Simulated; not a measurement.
Consider KBr in the rock salt structure (space group Fm-3m, No. 225).

```yaml
crystal:
  lattice:
    - [0.00000, 3.27453, 3.27453]
    - [3.27453, 0.00000, 3.27453]
    - [3.27453, 3.27453, 0.00000]
  atoms:
    - { symbol: K, position: [0.00000, 0.00000, 0.00000] }
    - { symbol: Br, position: [0.50000, 0.50000, 0.50000] }
```

Cartesian axes are those of the cell as printed.

The values are results of PBEsol (PAW; 420 eV plane waves; no spin-orbit coupling), not measurements.

Base values:

The valence-band top at Γ comes out as 0.00, 0.00, 0.00 eV and the band gap comes out as 4.34 eV.

Perturbation: tensor shear ε_xy = +1.71 % (engineering shear γ = 0.0342); the atoms relax in the strained cell.

Task: What does the calculation give for the valence-band top at Γ after the change?

Result: The valence-band top at Γ (three highest levels, from the VBM) changes from 0.00, 0.00, 0.00 eV to 0.00, -0.04, -0.08 eV.

Task: Predict the new band gap.

Result: The band gap decreases by 0.04 eV (4.34 eV → 4.30 eV).

No phonon test of stability was made.
